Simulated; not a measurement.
## Ta under a change: tensor shear ε_xy = +1.14 %

The reference is Ta in the bcc (W type) structure (space group Im-3m, No. 229; a = 3.320 Å; relaxed with 0.1 eV smearing). Axes: x, y, z lie along the cube axes.

Perturbation: a pure shear with ε_xy = ε_yx = 0.0114; the atoms relax in the strained cell.

Computed with PBE, PAW, 420 eV (no spin-orbit coupling). Γ-centred 28×28×28 mesh, Fermi–Dirac width 0.1 eV.

The volume per atom is still 18.30 Å³ and the shortest interatomic distance decreases by 0.022 Å to 2.854 Å. The energy rises by 2.1 meV/atom and the pressure (mean of the normal stresses, compression positive) stays essentially unchanged (0.0 GPa against 0.1 GPa). The band gap is still zero and the stress (xx, yy, zz, yz, xz, xy; compression positive) comes out as (0.0, 0.0, 0.1, 0.0, 0.0, -1.6) GPa.

Final structure:

```yaml
crystal:
  lattice:
    - [-1.64130, 1.64130, 1.66023]
    - [1.64130, -1.64130, 1.66023]
    - [1.67915, 1.67915, -1.66023]
  atoms:
    - { symbol: Ta, position: [0.00000, 0.00000, 0.00000] }
```

Stability against distortions was not tested. All final runs are without spin polarisation.
